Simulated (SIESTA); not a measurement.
Several settings converged on Zr (P-3m1, 2 atoms in the cell)

```
Zr
1.0
    1.62308    -2.81125     0.00000
    1.62308     2.81125     0.00000
    0.00000     0.00000     5.17575
Zr
2
Direct
  0.33333   0.66667   0.25966
  0.66667   0.33333   0.75000
```

Base method: GGA PBE, numerical atomic orbitals TZP, PseudoDojo PBE standard norm-conserving potentials (rewritten from UPF to PSML) (SIESTA).

Base settings: XC.functional = GGA; XC.authors = PBE; potentials = PseudoDojo PBE standard; PAO.BasisSize = TZP; PAO.EnergyShift = 0.01 Ry; MeshCutoff = 350 Ry; kgrid.MonkhorstPack = 4 4 3; OccupationFunction = MP; OccupationMPOrder = 0; ElectronicTemperature = 100 meV.

**The cutoff for other potential files**

Level: DFT, GGA PBE, numerical atomic orbitals TZP, PseudoDojo PBE stringent norm-conserving potentials (rewritten from UPF to PSML).

In this ladder: pseudopotentials = PseudoDojo PBE stringent.

The k-mesh stays at the base's, so the ladder's end is converged at best in this setting alone.

Only quantities that move along the ladder and can be compared are tabulated.

```csv
MeshCutoff,free energy less the last step's (meV/atom)
158 Ry (165 Ry used),-0.79
193 Ry (201 Ry used),-0.66
245 Ry (258 Ry used),-0.17
298 Ry (301 Ry used),-0.15
350 Ry (358 Ry used),-0.11
420 Ry (423 Ry used),-0.04
525 Ry (535 Ry used),-0.02
700 Ry (806 Ry used),0.00
```

Coarsest MeshCutoff that holds the free energy within 0.5 meV/atom of the last step, with all finer ones: 245 Ry (258 Ry used); the step before is off by 0.66 meV/atom.

**The setting basis size**

Level: DFT, GGA PBE, numerical atomic orbitals TZDP, PseudoDojo PBE standard norm-conserving potentials (rewritten from UPF to PSML).

Moved along: PAO.BasisSize.

The second cell is the first with its lattice scaled by 0.98.

The mesh stays at the base's, so the ladder's end is converged at best in this setting alone.

The sets are ordered by size and need not be nested.

Only quantities that move along the ladder and can be compared are tabulated.

| basis (functions) | energy of the compressed cell less the first (meV/atom) | pressure (GPa) | largest difference of a force vector from the last step's (eV/Å) |
|---|---|---|---|
| SZ (20) | -109.94 | -15.30 | 0.058 |
| SZP (26) | 28.74 | 0.08 | 0.013 |
| DZ (32) | -47.01 | -8.62 | 0.033 |
| DZP (38) | 11.58 | -1.89 | 0.006 |
| TZP (50) | 12.88 | -1.75 | 0.007 |
| TZDP (56) | 17.21 | -1.30 | 0.000 |

State of the pressure at the end of the ladder: still drifting one way, by 0.59 GPa over the last two steps, so the last step is no safe reference.

Coarsest basis (functions) that holds the forces within 0.02 eV/Å of the last step, with all finer ones: DZP (38); the step before is off by 0.033 eV/Å.

Coarsest basis (functions) that holds the energy of the compressed cell less the first within 2 meV/atom: not settled: the last two steps still differ by 4.3 meV/atom, over half the tolerance, so the ladder does not show it.

On the base run: the starting cell has typed, rounded lattice constants, without a prior relaxation at this level. Its lattice was rescaled by up to half a per cent. One atom was moved a little off its site on purpose. Values carry the incompleteness of an atom-centred basis. Without a gap this mesh is coarse (it stands for a supercell whose shortest vector is 13 Å).
